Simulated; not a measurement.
Structure of liquid or glassy (it is in mid-quench) In₉Ga₉Zn₉O₃₅F (periodic cell): The frame is taken from the quench, at a set temperature of 1667 K (mean kinetic temperature of the ramp that ends there 1917 K), run with the CHGNet potential and a short-range wall. O and F atoms were pushed apart under 1.9 Å during the dynamics, to hinder bonds among them. The volume is set by the preparation, not predicted. It is a model cell: composition and starting density were chosen by hand, and all elements were melted together. Formal charges leave 1 electron over. Levels lie close to the Fermi energy in this frame, and no moments were tried. The stretch lasted under a few ps.

```
CELL_PARAMETERS angstrom
      9.26560     0.00000     0.00000
      0.00000     9.26560     0.00000
      0.00000     0.00000     9.26560
ATOMIC_POSITIONS crystal
  In 0.12693 0.30822 0.43152
  In 0.26014 0.46414 0.10605
  In 0.45079 0.34429 0.73511
  In 0.39250 0.48107 0.42043
  In 0.90941 0.81498 0.70776
  In 0.30557 0.08357 0.94266
  In 0.70277 0.01553 0.17573
  In 0.20741 0.83369 0.46724
  In 0.80789 0.66731 0.97749
  Ga 0.06891 0.94623 0.09795
  Ga 0.54149 0.76326 0.81980
  Ga 0.85908 0.38461 0.18491
  Ga 0.02099 0.20702 0.97025
  Ga 0.68976 0.01699 0.78549
  Ga 0.03483 0.11105 0.71192
  Ga 0.37159 0.08585 0.28376
  Ga 0.60804 0.62332 0.23260
  Ga 0.93308 0.00059 0.41267
  Zn 0.73616 0.23471 0.43243
  Zn 0.57165 0.27398 0.05448
  Zn 0.36368 0.84547 0.14095
  Zn 0.79365 0.39794 0.80115
  Zn 0.60300 0.87148 0.46558
  Zn 0.66821 0.58623 0.60585
  Zn 0.22411 0.71493 0.74640
  Zn 0.13972 0.41047 0.80293
  Zn 0.93581 0.59102 0.42354
  O  0.58396 0.67504 0.41669
  O  0.71008 0.04408 0.41481
  O  0.18695 0.53419 0.32576
  O  0.91450 0.39072 0.36525
  O  0.12104 0.08997 0.42567
  O  0.28408 0.36414 0.59560
  O  0.18464 0.83083 0.20068
  O  0.94393 0.80092 0.46300
  O  0.55505 0.81012 0.20958
  O  0.17303 0.18950 0.80988
  O  0.52904 0.12175 0.82044
  O  0.10547 0.90983 0.66559
  O  0.69515 0.83509 0.91946
  O  0.02386 0.37880 0.05709
  O  0.18162 0.10118 0.13744
  O  0.48546 0.08017 0.11449
  O  0.38584 0.93990 0.39105
  O  0.33533 0.68276 0.56587
  O  0.18991 0.57050 0.90460
  O  0.38614 0.31496 0.95349
  O  0.65014 0.35877 0.57863
  O  0.98542 0.30623 0.65685
  O  0.83805 0.13519 0.92468
  O  0.79929 0.61561 0.75631
  O  0.64346 0.85195 0.66666
  O  0.84732 0.02522 0.66728
  O  0.30681 0.26814 0.29363
  O  0.70903 0.46011 0.96283
  O  0.82179 0.60130 0.21026
  O  0.70223 0.26662 0.21839
  O  0.38094 0.85489 0.90588
  O  0.97660 0.81706 0.94001
  O  0.47653 0.48672 0.19912
  O  0.52350 0.57132 0.77397
  O  0.90995 0.99373 0.21102
  F  0.07039 0.61396 0.65850
```

Method: PBE, scalar-relativistic without spin-orbit coupling (plane waves to 420 eV, PAW). Sampling: the zone centre alone; Fermi-Dirac width 0.1 eV; no spin polarisation, though the count of electrons is odd. One k-point is coarse where levels lie close to the Fermi energy, as here: forces can move by some tenths of an eV/Å on a denser mesh.

Question: What static pressure (without the ions' kinetic part) does the frame have on this sampling and cutoff?

Answer: 7.59 GPa

Question: Predict the force on each atom.

Answer: 
```
atom     Fx     Fy     Fz
----  -----  -----  -----
In1   -0.67   1.27   0.45
In2   -0.19   0.43  -0.21
In3    2.16  -0.08   0.61
In4   -0.19   1.32   0.75
In5    0.04  -2.39   0.00
In6    4.98  -1.28  -0.15
In7   -2.36  -0.77  -1.28
In8   -0.81  -0.09  -1.11
In9    2.15  -1.69   2.28
Ga10  -2.48  -3.38  -0.79
Ga11  -2.11  -0.44  -0.31
Ga12  -0.79   1.93  -2.99
Ga13  -1.41  -0.72   1.24
Ga14  -0.40   0.74   1.06
Ga15  -3.12  -1.89  -4.28
Ga16  -1.23   3.20  -1.21
Ga17   2.15   0.32  -0.87
Ga18  -0.17  -0.68   0.27
Zn19  -0.41   3.14   1.37
Zn20  -0.50   1.58  -0.71
Zn21   2.65  -1.23  -1.34
Zn22   1.16  -1.32  -2.63
Zn23  -1.46   0.36  -0.21
Zn24  -1.45  -0.47  -1.32
Zn25   1.63   0.33   1.77
Zn26  -0.66   0.47  -2.44
Zn27   0.52   0.91  -0.85
O28    0.82  -2.71   3.56
O29    0.85  -1.96  -0.95
O30   -0.35  -0.69  -0.18
O31    1.09  -0.88   3.26
O32   -2.30  -1.63   0.94
O33    0.11   0.25  -0.34
O34   -1.22  -1.55   1.58
O35    0.15  -0.51  -0.17
O36    0.89   1.69  -2.15
O37    0.70   1.04   1.97
O38   -0.19   0.95  -0.49
O39    1.85   1.21   0.97
O40   -1.03   3.24   1.17
O41   -0.35   0.17   0.74
O42   -0.36   1.37  -2.51
O43    0.34  -0.32   0.61
O44    1.48  -1.33   2.22
O45   -0.06  -0.01   0.16
O46    0.80   0.02   1.13
O47   -0.75   0.43   0.78
O48   -0.64   0.55   0.64
O49   -0.22   0.16   0.95
O50    0.68   0.52   0.66
O51    2.05   0.30  -1.13
O52   -0.95   0.00  -0.68
O53    1.79   1.52  -0.98
O54    0.94   1.55   0.52
O55   -0.39  -1.15   2.74
O56   -1.12  -0.47  -0.76
O57    0.31  -0.68  -0.52
O58   -1.18  -0.02   0.11
O59    1.11   0.93   0.71
O60   -0.52  -0.44  -0.04
O61   -0.70  -0.34  -0.49
O62    0.96  -0.03   0.05
F63   -1.61  -0.74  -1.16
```
(forces in eV/Å)
